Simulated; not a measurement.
Start of a relaxation of ferroelectric LiNbO3 strained to rock-salt LiF (strained as in a stack):

```yaml
crystal:
  lattice:
    - [4.98255, 0.00000, 0.00000]
    - [-2.49128, 4.31502, 0.00000]
    - [0.00000, 0.00000, 14.29548]
  atoms:
    - { symbol: Li, position: [0.00000, 0.00000, 0.21828] }
    - { symbol: Li, position: [0.66667, 0.33333, 0.05162] }
    - { symbol: Nb, position: [0.33333, 0.66667, 0.16619] }
    - { symbol: Nb, position: [0.66667, 0.33333, 0.33286] }
    - { symbol: O, position: [0.03867, 0.71414, 0.10340] }
    - { symbol: O, position: [0.67546, 0.96132, 0.10340] }
    - { symbol: O, position: [0.00880, 0.38081, 0.27006] }
    - { symbol: O, position: [0.28586, 0.32453, 0.10340] }
    - { symbol: O, position: [0.37201, 0.99120, 0.27006] }
    - { symbol: O, position: [0.61919, 0.62799, 0.27006] }
    - { symbol: Li, position: [0.66667, 0.33333, 0.55162] }
    - { symbol: Li, position: [0.33333, 0.66667, 0.38495] }
    - { symbol: Nb, position: [0.00000, 0.00000, 0.49953] }
    - { symbol: Nb, position: [0.33333, 0.66667, 0.66619] }
    - { symbol: O, position: [0.70534, 0.04747, 0.43673] }
    - { symbol: O, position: [0.34213, 0.29466, 0.43673] }
    - { symbol: O, position: [0.67546, 0.71414, 0.60340] }
    - { symbol: O, position: [0.95253, 0.65787, 0.43673] }
    - { symbol: O, position: [0.03867, 0.32453, 0.60340] }
    - { symbol: O, position: [0.28586, 0.96132, 0.60340] }
    - { symbol: Li, position: [0.33333, 0.66667, 0.88495] }
    - { symbol: Li, position: [0.00000, 0.00000, 0.71828] }
    - { symbol: Nb, position: [0.66667, 0.33333, 0.83286] }
    - { symbol: Nb, position: [0.00000, 0.00000, 0.99953] }
    - { symbol: O, position: [0.37201, 0.38081, 0.77006] }
    - { symbol: O, position: [0.00880, 0.62799, 0.77006] }
    - { symbol: O, position: [0.34213, 0.04747, 0.93673] }
    - { symbol: O, position: [0.61919, 0.99120, 0.77006] }
    - { symbol: O, position: [0.70534, 0.65787, 0.93673] }
    - { symbol: O, position: [0.95253, 0.29466, 0.93673] }
```

All values below come from PBE (plane waves to 420 eV, PAW). Spin–orbit coupling is left out; the runs are not spin-polarised. Its k-point mesh 6×6×2, Fermi–Dirac width 0.01 eV.

Held fixed: cell quantities a, b, gamma; free forces relaxed under 0.02 eV/Å.

Problem. What does it relax into, and how much energy is released?

Solution. The energy falls by 0.640 eV, and the end has space group R3c, which the start had and the run cannot lower.

```yaml
crystal:
  lattice:
    - [4.98255, 0.00000, 0.00000]
    - [-2.49128, 4.31502, 0.00000]
    - [0.00000, 0.00000, 14.35501]
  atoms:
    - { symbol: Li, position: [0.00000, 0.00000, 0.21433] }
    - { symbol: Li, position: [0.66667, 0.33333, 0.04767] }
    - { symbol: Nb, position: [0.33333, 0.66667, 0.16732] }
    - { symbol: Nb, position: [0.66667, 0.33333, 0.33398] }
    - { symbol: O, position: [0.02283, 0.70186, 0.10434] }
    - { symbol: O, position: [0.67903, 0.97717, 0.10434] }
    - { symbol: O, position: [0.01236, 0.36853, 0.27101] }
    - { symbol: O, position: [0.29814, 0.32097, 0.10434] }
    - { symbol: O, position: [0.35617, 0.98764, 0.27101] }
    - { symbol: O, position: [0.63147, 0.64383, 0.27101] }
    - { symbol: Li, position: [0.66667, 0.33333, 0.54767] }
    - { symbol: Li, position: [0.33333, 0.66667, 0.38100] }
    - { symbol: Nb, position: [0.00000, 0.00000, 0.50065] }
    - { symbol: Nb, position: [0.33333, 0.66667, 0.66732] }
    - { symbol: O, position: [0.68950, 0.03519, 0.43767] }
    - { symbol: O, position: [0.34570, 0.31050, 0.43767] }
    - { symbol: O, position: [0.67903, 0.70186, 0.60434] }
    - { symbol: O, position: [0.96481, 0.65430, 0.43767] }
    - { symbol: O, position: [0.02283, 0.32097, 0.60434] }
    - { symbol: O, position: [0.29814, 0.97717, 0.60434] }
    - { symbol: Li, position: [0.33333, 0.66667, 0.88100] }
    - { symbol: Li, position: [0.00000, 0.00000, 0.71433] }
    - { symbol: Nb, position: [0.66667, 0.33333, 0.83398] }
    - { symbol: Nb, position: [0.00000, 0.00000, 0.00065] }
    - { symbol: O, position: [0.35617, 0.36853, 0.77101] }
    - { symbol: O, position: [0.01236, 0.64383, 0.77101] }
    - { symbol: O, position: [0.34570, 0.03519, 0.93767] }
    - { symbol: O, position: [0.63147, 0.98764, 0.77101] }
    - { symbol: O, position: [0.68950, 0.65430, 0.93767] }
    - { symbol: O, position: [0.96481, 0.31050, 0.93767] }
```
